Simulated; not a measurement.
The reference is SiC in the zinc blende structure (space group F-43m, No. 216).

```
CELL_PARAMETERS angstrom
      0.00000     2.18988     2.18988
      2.18988     0.00000     2.18988
      2.18988     2.18988     0.00000
ATOMIC_POSITIONS crystal
  Si 0.00000 0.00000 0.00000
  C  0.25000 0.25000 0.25000
```

Cartesian axes are those of the cell as printed.

All numbers come from PBE, scalar-relativistic without spin-orbit coupling.

For the base:

The electron mass is 0.68 mₑ along k, 0.23 mₑ across (at X) and the band gap is 1.37 eV. The pressure comes out as 0.00 GPa.

One thing is altered: biaxial strain −0.50 %, plane normal [001], relaxed out of plane (Cartesian); in-plane vectors clamped, the third vector and the atoms free.

Q: Estimate the effect on the electron mass, band gap and pressure.

A: The electron mass goes from 0.68 mₑ along k, 0.23 mₑ across (at X) to 0.66 mₑ along k, 0.23 mₑ across (at X); the band gap decreases by 0.05 eV to 1.32 eV; the pressure (mean of the normal stresses, compression positive) goes from zero to 1.45 GPa.

Masses are band curvatures over ±0.01 Å⁻¹ around the edge. Along k means along the line from Γ to the band edge. Stability against distortions was not tested.
